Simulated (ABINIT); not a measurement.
```xyz
2
Lattice="2.9411 0.0000 0.0000 0.0000 2.9411 0.0000 0.0000 0.0000 2.9411" Properties=species:S:1:pos:R:3 pbc="T T T"
Zn     1.4706     1.4706     1.5206
Cu     0.0000     0.0000     0.0000
```

Level of theory: PBE, PAW (JTH v2.0 PBE PAW) (plane waves; ABINIT).

The set-up and first iterations of an ABINIT log for CuZn (P4mm, 2 atoms in the cell):

```
 Symmetries : space group P4 m m (# 99); Bravais tP (primitive tetrag.)

 -outvars: echo values of preprocessed input variables --------
            acell      1.0000000000E+00  1.0000000000E+00  1.0000000000E+00 Bohr
             ecut      3.00000000E+01 Hartree
           enunit           1
              ixc     -101130
         kptrlatt        5    0    0      0    5    0      0    0    5
          kptrlen      2.77898400E+01
            natom           2
            nband          22
            ngfft          30      30      30
          ngfftdg          40      40      40
             nkpt          18
            nstep          60
             nsym           8
           ntypat           2
           occopt           7
        pawecutdg      6.00000000E+01 Hartree
         pawxcdev           0
            rprim      5.5579679914E+00  0.0000000000E+00  0.0000000000E+00
   [... lines left out ...]
          spgroup          99
           toldfe      3.70000000E-14 Hartree
           tsmear      3.67493254E-03 Hartree
            typat      1  2
           useylm           1
             xred      5.0000000000E-01  5.0000000000E-01  5.1700000000E-01
                       0.0000000000E+00  0.0000000000E+00  0.0000000000E+00
            znucl       30.00000   29.00000

== DATASET  1 ==================================================================

 Real(R)+Recip(G) space primitive vectors, cartesian coordinates (Bohr,Bohr^-1):
 R(1)=  5.5579680  0.0000000  0.0000000  G(1)=  0.1799219  0.0000000  0.0000000
 R(2)=  0.0000000  5.5579680  0.0000000  G(2)=  0.0000000  0.1799219  0.0000000
 R(3)=  0.0000000  0.0000000  5.5579680  G(3)=  0.0000000  0.0000000  0.1799219
 Unit cell volume ucvol=  1.7169123E+02 bohr^3
 Angles (23,13,12)=  9.00000000E+01  9.00000000E+01  9.00000000E+01 degrees

 Coarse grid specifications (used for wave-functions):

 getcut: wavevector=  0.0000  0.0000  0.0000  ngfft=  30  30  30
         ecut(hartree)=     30.000   => boxcut(ratio)=   2.18917

 Fine grid specifications (used for densities):

 getcut: wavevector=  0.0000  0.0000  0.0000  ngfft=  40  40  40
         ecut(hartree)=     60.000   => boxcut(ratio)=   2.06397

   1.40917608E+03                                ecore*ucvol(ha*bohr**3)

_setup2: Arith. and geom. avg. npw (full set) are    1348.584    1348.573
--- !BeginCycle
solver: {iscf: 17, nstep: 60, nline: 4, wfoptalg: 10, }
tolerances: {toldfe: 3.70E-14, }
...

     iter   Etot(hartree)      deltaE(h)  residm     nres2
 ETOT  1  -253.66352371380    -2.537E+02 5.467E+01 9.888E+01
 ETOT  2  -265.44275968586    -1.178E+01 1.949E+00 1.558E+03
 ETOT  3  -262.78012067864     2.663E+00 8.824E-01 1.975E+02
 ETOT  4  -262.32142361680     4.587E-01 1.226E+00 9.382E+01
 ETOT  5  -262.29582540030     2.560E-02 1.642E-01 5.389E+00
```

Problem. How does the run end?

Solution. The run ended unconverged after 60 iterations. Only the threshold was missed: toldfe = 3.7E-14 Ha lies below the rounding noise of double precision at this total energy. The energy itself is steady to all printed digits over the last iterations, so it is converged for any practical purpose. The log goes on:

```
   [... 51 lines left out ...]
 ETOT 57  -262.28220501093     1.705E-13 4.032E-06 4.837E-26
 ETOT 58  -262.28220501093    -5.684E-14 9.197E-06 8.042E-26
 ETOT 59  -262.28220501093    -1.137E-13 3.484E-06 1.514E-25
 ETOT 60  -262.28220501093     5.684E-14 8.042E-06 2.015E-25

 Cartesian components of stress tensor (hartree/bohr^3)
  sigma(1 1)= -1.09849383E-04  sigma(3 2)=  0.00000000E+00
  sigma(2 2)= -1.09849383E-04  sigma(3 1)=  0.00000000E+00
  sigma(3 3)= -1.06301089E-04  sigma(2 1)=  0.00000000E+00
 scprqt:  WARNING -
  nstep=   60 was not enough SCF cycles to converge;
  maximum energy difference=  5.684E-14 exceeds toldfe=  3.700E-14

 ----iterations are completed or convergence reached----

 reduced coordinates (array xred) for    2 atoms
       0.500000000000      0.500000000000      0.517000000000
       0.000000000000      0.000000000000      0.000000000000
 cartesian forces (eV/Angstrom) at end:
    1     -0.00000000000000    -0.00000000000000    -0.24387340640070
    2     -0.00000000000000    -0.00000000000000     0.24387340640070
 frms,max,avg= 1.4080038E-01 2.4387341E-01   0.000E+00  0.000E+00  1.156E-03 e/A
 length scales=  1.000000000000  1.000000000000  1.000000000000 bohr
              =  0.529177208590  0.529177208590  0.529177208590 angstroms
 Fermi (or HOMO) energy (eV) =   9.86845   Average Vxc (eV)= -11.50788
 Eigenvalues (   eV  ) for nkpt=  18  k points:
   [... lines left out ...]
local_psp           : -1.64207679653211E+02
internal            : -2.62282055925751E+02
'-kT*entropy'       : -1.49085182759408E-04
total_energy        : -2.62282205010933E+02
total_energy_eV     : -7.13706176019972E+03
...

-Cartesian components of stress tensor (GPa)         [Pressure=  3.1971E+00 GPa]
- sigma(1 1)= -3.23187989E+00  sigma(3 2)=  0.00000000E+00
- sigma(2 2)= -3.23187989E+00  sigma(3 1)=  0.00000000E+00
- sigma(3 3)= -3.12748549E+00  sigma(2 1)=  0.00000000E+00

 Calculation completed.
```

The starting cell has typed, rounded lattice constants, without a prior relaxation at this level. Its lattice was rescaled by up to half a per cent. One atom was moved a little off its site on purpose.

The run was DFT, PBE, plane waves, PAW (JTH v2.0 PBE PAW). Main settings of its input:

- pseudos = [Zn.GGA_PBE-JTH.xml, Cu.GGA_PBE-JTH.xml]
- ecut = 30 Ha
- pawecutdg = 60 Ha
- pawxcdev = 0
- occopt = 7
- tsmear = 0.1 eV
- ngkpt = 5 5 5
- nshiftk = 1
- shiftk = 0 0 0
- potentials = JTH v2.0 PBE PAW
- nband = 22
- kptopt = 1
